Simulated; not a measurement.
Functionals compared on a constructed model of the (111) surface of diamond, (√3x√3)R30° C adatom at T4 (bottom of the slab: 3 H on 3 bottom sites), in the program (plane waves, PAW). The structure was relaxed with PBE; the other rows are single points on it. Cutoff 420 eV (500 eV for r2SCAN).

Set-up: 28 atoms, 8.9 Å thick at the start with caps and adatoms (thin: gaps and levels are the slab's own); mesh 7x7x1; 0.025 eV smearing; dipole correction on; 6 atoms held, the rest relaxed; start symmetry kept, larger cells not searched; spin-polarised, ending with about 1.0 μB a cell (one unpaired electron: the cell has an odd number of electrons and the slab is gapped); orders that need a larger cell were not tried, no spin-orbit, no U. In PBE it is, or lies within 0.01 eV a 1x1 cell of, the lowest of the 2 structures of its composition computed so far; subsurface sites and larger cells were not tried. These notes are the PBE run's. r2SCAN: The program's check for a lower electronic state was not made.

```json
[
 {"functional": "PBE", "gap of the slab on the mesh (eV)": "0.72", "magnetic moment of the cell (μB)": "1.00", "rough cost of the single point": "–"},
 {"functional": "r2SCAN", "gap of the slab on the mesh (eV)": "1.28", "magnetic moment of the cell (μB)": "1.00", "rough cost of the single point": "about 100 core-seconds (a rough figure)"}
]
```

The program is a code for electronic structure.
